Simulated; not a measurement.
Worked example: self-consistent single point of BaWO4 (P1, 12 atoms in the cell) in the unnamed code.

Method: HSE06, default PAW files made with PBE (plane waves; the unnamed code).

```
CELL_PARAMETERS angstrom
     -4.06881     4.06881     3.67430
      4.06881    -4.06881     3.67430
      4.06881     4.06881    -3.67430
ATOMIC_POSITIONS crystal
  Ba 0.51055 0.49413 0.98054
  Ba 0.24408 0.75884 0.48969
  W  0.97429 0.98704 0.97610
  W  0.74716 0.24910 0.50050
  O  0.73305 0.39824 0.32915
  O  0.19141 0.36803 0.21941
  O  0.09621 0.43935 0.70165
  O  0.15927 0.97046 0.84256
  O  0.99134 0.80194 0.15321
  O  0.59823 0.27982 0.68224
  O  0.65885 0.84524 0.82328
  O  0.59556 0.90781 0.30167
```

Reference input (self-consistent single point, DFT, PBE0, plane waves, default PAW files made with PBE): basis.ecutwfc = 420 eV; kpoints.mp_grid.grid = 2 2 2; hamiltonian.xc = pbe0; hamiltonian.pseudopotentials = {kind: paw} (the program's default PAW files); scf.occupations.method = fermi_dirac; scf.occupations.width = 0.05 eV. This run's input differs from it in these lines:

Unnamed-code input:
```diff
@@ -24,3 +24,3 @@
 hamiltonian:
-  xc: pbe0
+  xc: hse06
   pseudopotentials:
```

The program printed (abridged):

```
   [... inner SCF lines left out ...]
SCF 1 stopped early in 5 iterations: F = -37217.490712 eV  dr2 = 2.21e-4
Functional: x = pbe(κ = 0.804, μ = 0.2195149727645171) + 0.25 (exact − pbe) at short range (hse, ω = 0.20786987370883472 Å⁻¹), c = pbe(β = 0.06672455060314922); HSE06 as pw.x's `hse` composes it (authors' and Libxc's form: `xc: wpbeh`)
Exchange kernel: α = 0.2500, screened, ω = 0.2079 Å⁻¹, Wigner–Seitz truncation, v(0) = 1000.5857 eV·Å³, q-mesh 2×2×2, nearest image of the exchange supercell L = 13.65 Å, pair-density grid 30×30×30, without the augmentation charges, whose exchange [...]
SCF 2 stopped early in 10 iterations: F = -37225.681317 eV  dr2 = 1.23e-5
hybrid outer 1: dexx = +4.748e-2 eV, tail = 9.77e-5 eV
Exchange kernel: α = 0.2500, screened, ω = 0.2079 Å⁻¹, Wigner–Seitz truncation, v(0) = 1000.5857 eV·Å³, q-mesh 2×2×2, nearest image of the exchange supercell L = 13.65 Å, pair-density grid 30×30×30, without the augmentation charges, whose exchange [...]
SCF 3 converged in 6 iterations: F = -37225.680727 eV  dr2 = 3.72e-9
hybrid outer 2: dexx = +2.098e-6 eV, tail = 2.95e-8 eV, Δε = 2.70e-3 eV (about 5.33e-5 eV left of the loop's levels), ΔF = 2.98e-2 eV/Å (tail 2.35e-3)
hybrid SCF converged: 2 outer / 16 inner (+5 warm-up), last move |dexx| = 2.10e-6 eV, tail = 2.95e-8 eV
Stability not checked (fock_operator)
Free energy (F): -37225.680727 eV
Frozen-core exchange: fock
Internal energy: -37225.680727 eV  (E = F + TS)
E sigma→0 (E₀):  -37225.680727 eV
Fermi energy:    5.340224 eV
--- Forces (eV/Å), atoms counted from 1 ---
  atom   1  Ba     1.09652522     0.00132175    -0.89133306
  atom   2  Ba    -0.46636718     0.05904555    -0.44865602
  atom   3  W      4.02539898     7.83603196     1.65671380
  atom   4  W     -1.36473547     2.59201126     0.99306060
   [... lines left out ...]
  atom  12  O      4.23645941     0.41631148     2.46199265
--- Stress (GPa, compression-positive) ---
      -12.165596      -0.997014      -4.633684
       -0.997014      -8.558278       0.173158
       -4.633684       0.173158     -13.290473
  P = ⅓ Tr σ = -11.3381 GPa (-113.381 kbar)
  The stress holds the Pulay correction. Without it, at fixed plane waves, as pw.x and ABINIT print it: P = -11.6306 GPa
```

The run converged, with 21 iterations in all over 3 SCF loops. 

The starting cell comes from a database of computed structures (which also holds hypothetical and non-ambient phases and stackings), without a prior relaxation at this level. Its atoms were displaced at random from the sites of space group no. 141, so this is not the scheelite phase that BaWO4 has at ambient conditions. The pressure of about -11 GPa belongs to the displaced atoms in this cell, and alone doesn't tell how far the cell is from the undisplaced crystal's equilibrium volume. Forces in this geometry exceed 1 eV/Å. The unnamed code's pressure includes its estimate of the finite-basis (Pulay) stress.

These are the values that this program gave, and no reference.

Cost on one core of a shared machine: roughly 3 min.
